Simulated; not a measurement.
Functionals compared on Cl on the 1x1 (001) surface of C54 TiSi2 (cut with top plane 2 Si + Ti), one in a 1x1 cell, started at the site 'top Si', in the program (plane waves, PAW). The structure was relaxed with PBE; the other rows are single points on it, each with its references at the same level. Cutoff 420 eV (500 eV for r2SCAN).

Host crystal: C54 TiSi2, a metal or without a clear band gap (PBE).

Model: 13-atom slab, 6.4 Å thick at the start under the adsorbate (thin: gaps and levels are the slab's own), 8x8x1 mesh, Fermi-Dirac 0.1 eV, dipole correction, 6 atoms held, the rest relaxed; no symmetry held; no spin, no spin-orbit, no U, no dispersion correction. At the end it is bonded to Ti. In PBE it is, or lies within 0.03 eV of, the lowest of the starts that converged. These notes are the PBE run's. Adsorption energies are against ½ Cl2(g). A negative adsorption energy means that the adsorbate is more stable on the surface than in its reference.

```json
[
 {"functional": "PBE", "adsorption energy (eV)": "-2.55", "work function of the top face (eV)": "5.76", "change of the work function (eV)": "2.05", "rough cost of the single point": "–"},
 {"functional": "RPBE", "adsorption energy (eV)": "-2.41", "work function of the top face (eV)": "5.70", "change of the work function (eV)": "2.12", "rough cost of the single point": "very roughly 50 core-seconds"},
 {"functional": "r2SCAN", "adsorption energy (eV)": "-2.83", "work function of the top face (eV)": "5.89", "change of the work function (eV)": "2.20", "rough cost of the single point": "very roughly 110 core-seconds"}
]
```

The program is a first-principles code.
